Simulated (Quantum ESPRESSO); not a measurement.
## A self-consistent single point of Ti3Se4 (C2/m, 7 atoms in the cell) with Quantum ESPRESSO

Method: PBEsol, GBRV 1.5 ultrasoft (PBESOL) pseudopotentials (plane waves; Quantum ESPRESSO).

Input:

```fortran
&CONTROL
  calculation = 'scf',
  prefix = 'pwscf',
  outdir = './work',
  pseudo_dir = './',
  tprnfor = .true.,
  tstress = .true.,
/
&SYSTEM
  ibrav = 0,
  nat = 7,
  ntyp = 2,
  ecutwfc = 50,
  ecutrho = 400,
  occupations = 'smearing',
  smearing = 'gaussian',
  degauss = 0.0073499,
  nspin = 2,
  starting_magnetization(1) = 0.083,
/
&ELECTRONS
  conv_thr = 1.0d-9,
  mixing_beta = 0.3,
/
ATOMIC_SPECIES
Ti    47.8670  ti_pbesol_v1.4.uspp.F.UPF
Se    78.9710  se_pbesol_v1.uspp.F.UPF
ATOMIC_POSITIONS {bohr}
Ti    0.0000000000    0.0000000000    0.0000000000
Ti   15.2541316125    0.0000000000    7.6278346236
Ti    4.8181840148    0.0000000000    3.2145502746
Se   10.8389790601    0.0000000000   10.5273051931
Se    9.2333365671    0.0000000000    0.3150797051
Se   19.7465505532    0.0000000000    5.9415185004
Se    0.3257650741    0.0000000000    4.9008663979
K_POINTS {automatic}
6 6 4  0 0 0
CELL_PARAMETERS {bohr}
  12.8762914570    -3.4058628430     0.0000000000
  12.8762914570     3.4058628430     0.0000000000
  -5.6802672868     0.0000000000    10.8423848983
```

The program printed (abridged):

```
     Message from routine setup:
     using ibrav=0 with symmetry is DISCOURAGED, use correct ibrav instead
     G-vector sticks info
     --------------------
     sticks:   dense  smooth     PW     G-vecs:    dense   smooth      PW
     Sum        2793    1387    433               128533    45403    7921

     bravais-lattice index     =            0
     lattice parameter (alat)  =      13.3191  a.u.
     unit-cell volume          =     950.9830 (a.u.)^3
     number of atoms/cell      =            7
     number of atomic types    =            2
     number of electrons       =        60.00
     number of Kohn-Sham states=           36
     kinetic-energy cutoff     =      50.0000  Ry
     charge density cutoff     =     400.0000  Ry
     scf convergence threshold =      1.0E-09
     mixing beta               =       0.3000
     number of iterations used =            8  plain     mixing
     Exchange-correlation= SLA  PW   PSX  PSC
                           (   1   4  10   8   0   0   0)

     crystal axes: (cart. coord. in units of alat)
               a(1) = (   0.966753  -0.255712   0.000000 )
               a(2) = (   0.966753   0.255712   0.000000 )
               a(3) = (  -0.426475   0.000000   0.814047 )

     reciprocal axes: (cart. coord. in units 2 pi/alat)
               b(1) = (  0.517195 -1.955321  0.270956 )
               b(2) = (  0.517195  1.955321  0.270956 )
               b(3) = ( -0.000000  0.000000  1.228430 )

     ./ti_pbesol_v1.4.uspp.F.UPF
     Pseudo is Ultrasoft + core correction, Zval = 12.0
     Using radial grid of  851 points,  6 beta functions with:
     Q(r) pseudized with  6 coefficients,  rinner =    1.000   1.000   1.000
                                                       1.000   1.000

     ./se_pbesol_v1.uspp.F.UPF
     Pseudo is Ultrasoft + core correction, Zval =  6.0
     Using radial grid of  877 points,  6 beta functions with:
   [... lines left out ...]
         1        Ti     tau(   1) = (   0.0000000   0.0000000   0.0000000  )
         2        Ti     tau(   2) = (   1.1452813   0.0000000   0.5726984  )
         3        Ti     tau(   3) = (   0.3617496   0.0000000   0.2413487  )
         4        Se     tau(   4) = (   0.8137913   0.0000000   0.7903908  )
         5        Se     tau(   5) = (   0.6932396   0.0000000   0.0236562  )
         6        Se     tau(   6) = (   1.4825724   0.0000000   0.4460896  )
         7        Se     tau(   7) = (   0.0244585   0.0000000   0.3679574  )

     number of k points=    47  Gaussian smearing, width (Ry)=  0.0073
                       cart. coord. in units 2pi/alat
        k(    1) = (   0.0000000   0.0000000   0.0000000), wk =   0.0069444
        k(    2) = (   0.0000000   0.0000000   0.3071076), wk =   0.0138889
        k(    3) = (   0.0000000   0.0000000  -0.6142151), wk =   0.0069444
   [... 44 lines left out ...]

     Dense  grid:   128533 G-vectors     FFT dimensions: (  90,  90,  80)

     Smooth grid:    45403 G-vectors     FFT dimensions: (  60,  60,  60)

     Initial potential from superposition of free atoms

     starting charge      56.9996, renormalised to      60.0000

     negative rho (up, down):  1.796E-03 1.516E-03
     Self-consistent Calculation

     iteration #  1     ecut=    50.00 Ry     beta= 0.30
     Davidson diagonalization with overlap
     ethr =  1.00E-02,  avg # of iterations =  3.0

     negative rho (up, down):  1.447E-03 1.599E-03

     total energy              =    -531.17102884 Ry
     estimated scf accuracy    <       0.60301510 Ry

     total magnetization       =     1.05 Bohr mag/cell
     absolute magnetization    =     1.38 Bohr mag/cell

     iteration #  2     ecut=    50.00 Ry     beta= 0.30
     Davidson diagonalization with overlap
     ethr =  1.01E-03,  avg # of iterations =  5.8

     negative rho (up, down):  1.408E-03 1.586E-03

     total energy              =    -531.01191348 Ry
     estimated scf accuracy    <       4.12123194 Ry

     total magnetization       =     1.57 Bohr mag/cell
     absolute magnetization    =     1.79 Bohr mag/cell

     iteration #  3     ecut=    50.00 Ry     beta= 0.30
     Davidson diagonalization with overlap
     ethr =  1.01E-03,  avg # of iterations =  4.4

   [... lines left out ...]
     Davidson diagonalization with overlap
     ethr =  3.29E-12,  avg # of iterations =  6.1

     negative rho (up, down):  7.741E-04 1.113E-03

     total energy              =    -531.27336892 Ry
     estimated scf accuracy    <          3.6E-09 Ry

     total magnetization       =     0.73 Bohr mag/cell
     absolute magnetization    =     0.82 Bohr mag/cell

     iteration # 23     ecut=    50.00 Ry     beta= 0.30
     Davidson diagonalization with overlap
     ethr =  3.29E-12,  avg # of iterations =  5.4

     negative rho (up, down):  7.742E-04 1.113E-03

     Magnetic moment per site  (integrated on atomic sphere of radius R)
     atom   1 (R=0.149)  charge=  9.8508  magn=  0.4093
     atom   2 (R=0.149)  charge=  9.8659  magn=  0.0754
     atom   3 (R=0.149)  charge=  9.8659  magn=  0.0754
     atom   4 (R=0.149)  charge=  3.8764  magn= -0.0086
     atom   5 (R=0.149)  charge=  3.8764  magn= -0.0086
     atom   6 (R=0.149)  charge=  3.8971  magn= -0.0068
     atom   7 (R=0.149)  charge=  3.8971  magn= -0.0068
     End of self-consistent calculation

 ------ SPIN UP ------------

          k = 0.0000 0.0000 0.0000 (  5693 PWs)   bands (ev):

   -47.8724 -47.5487 -47.5358 -24.3348 -24.2972 -24.1113 -24.0076 -23.9803
   -23.9443 -23.9004 -23.8078 -23.8051  -4.9576  -3.5760  -3.5586  -3.5091
     3.3040   3.7733   4.0967   6.0369   6.3162   6.4312   6.6743   7.1688
     7.4305   8.4468   8.7278   8.7331   8.8147   9.1904   9.3556   9.7467
     9.8316   9.9450  11.0287  11.0919

          k = 0.0000 0.0000 0.3071 (  5674 PWs)   bands (ev):

   -47.8724 -47.5486 -47.5359 -24.3349 -24.2971 -24.1099 -24.0023 -23.9797
   -23.9449 -23.9063 -23.8214 -23.7923  -4.7887  -3.7744  -3.5920  -3.5536
     3.5370   4.2037   4.3623   6.0434   6.3154   6.5540   6.5978   6.8095
     7.2482   7.4775   8.0651   8.2478   8.6394   9.4223   9.9089   9.9421
    10.1414  10.1448  10.5740  10.6173

   [... 45 blocks of this kind left out ...]

 ------ SPIN DOWN ----------

          k = 0.0000 0.0000 0.0000 (  5693 PWs)   bands (ev):

   -47.4713 -47.4564 -47.4320 -23.9258 -23.8955 -23.8848 -23.8571 -23.8565
   -23.8198 -23.7688 -23.7366 -23.6572  -4.9481  -3.5766  -3.5605  -3.5109
     3.3716   3.8086   4.1337   6.1038   6.3688   6.4592   6.6990   7.1979
     7.4813   8.4600   8.7415   8.8183   8.9178   9.2720   9.7544   9.9001
    10.0736  10.1505  11.0944  11.1587

          k = 0.0000 0.0000 0.3071 (  5674 PWs)   bands (ev):

   -47.4704 -47.4578 -47.4316 -23.9226 -23.8978 -23.8807 -23.8583 -23.8501
   -23.8233 -23.7695 -23.7467 -23.6533  -4.7800  -3.7748  -3.5917  -3.5550
     3.6051   4.2400   4.3978   6.0929   6.3696   6.5954   6.6240   6.8421
     7.2810   7.5066   8.1123   8.2927   8.8474   9.5950  10.0457  10.1253
    10.2792  10.5249  10.6850  10.7917

   [... 45 blocks of this kind left out ...]

     the Fermi energy is     9.7407 ev

!    total energy              =    -531.27336893 Ry
     estimated scf accuracy    <          3.3E-10 Ry
     smearing contrib. (-TS)   =      -0.00279612 Ry
     internal energy E=F+TS    =    -531.27057281 Ry

     The total energy is F=E-TS. E is the sum of the following terms:
   [... lines left out ...]
     hartree contribution      =     116.09720406 Ry
     xc contribution           =    -171.49418672 Ry
     ewald contribution        =    -286.02287913 Ry

     total magnetization       =     0.73 Bohr mag/cell
     absolute magnetization    =     0.82 Bohr mag/cell

     convergence has been achieved in  23 iterations

     negative rho (up, down):  7.742E-04 1.113E-03

     Forces acting on atoms (cartesian axes, Ry/au):

     atom    1 type  1   force =     0.00000000    0.00000000    0.00000000
     atom    2 type  1   force =     0.00499734    0.00000000    0.00473670
     atom    3 type  1   force =    -0.00499734    0.00000000   -0.00473670
     atom    4 type  2   force =    -0.00338659    0.00000000    0.00002064
     atom    5 type  2   force =     0.00338659   -0.00000000   -0.00002064
     atom    6 type  2   force =    -0.00414031    0.00000000    0.00893134
     atom    7 type  2   force =     0.00414031    0.00000000   -0.00893134

     Total force =     0.017652     Total SCF correction =     0.000008

     negative rho (up, down):  7.742E-04 1.113E-03
          total   stress  (Ry/bohr**3)                   (kbar)     P=      -52.17
  -0.00032245   0.00000000   0.00000662          -47.43        0.00        0.97
   0.00000000  -0.00041697   0.00000000            0.00      -61.34        0.00
   0.00000662   0.00000000  -0.00032446            0.97        0.00      -47.73

   JOB DONE.
```

The run converged in 23 iterations.

The starting cell comes from a database of computed structures (which also holds hypothetical and non-ambient phases and stackings), without a prior relaxation at this level. The three Ti atoms were started with parallel moments; antiparallel orders are possible in this cell but were not tried, so this need not be the magnetic ground state. With a pressure of about -5 GPa the cell is away from its equilibrium volume at this level.

Cost on one core of a shared machine: roughly 30 min.
